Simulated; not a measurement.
LiNbO₃ (R-3c, No. 167, 10 atoms in the cell; start mp-552588; high-temperature phase), treated with PBEsol (plane waves, PAW).

Settings: plane-wave cutoff 500 eV, 10×10×10 k mesh, gaussian smearing 0.02 eV, no spin polarisation, scalar-relativistic PAW data made under PBE.

Cell (relaxed at this level):

LiNbO$_{3}$ has the trigonal space group R-3c, hexagonal axes (No. 167), Pearson symbol hR10. Conventional cell: a = b = 5.182 Å, c = 13.648 Å, α = β = 90.00°, γ = 120.00°. Li on 6a has 3 O at 1.967 Å (trigonal planar). Nb on 6b sees 6 O at 1.980 Å (octahedral). O on 18e sees 1 Li at 1.967 Å and 2 Nb at 1.980 Å. (Neighbours: up to the widest gap in distance over summed covalent radii, below 1.35, at either atom; cation-cation and far metal-metal contacts left out.)
(The calculation used a cell of 10 atoms; values per cell refer to that cell.)

Problem. Predict the band gap.

Solution. 
band gap: 2.57 eV (on the SCF k mesh)

Note: the relaxation could not lower the start's symmetry, so the cell can be a saddle point above a distorted one.

Spin–orbit coupling is not included.

Static lattice: no zero-point or thermal effects.

A start named mp-… is a Materials Project structure, which need not be a measured phase.
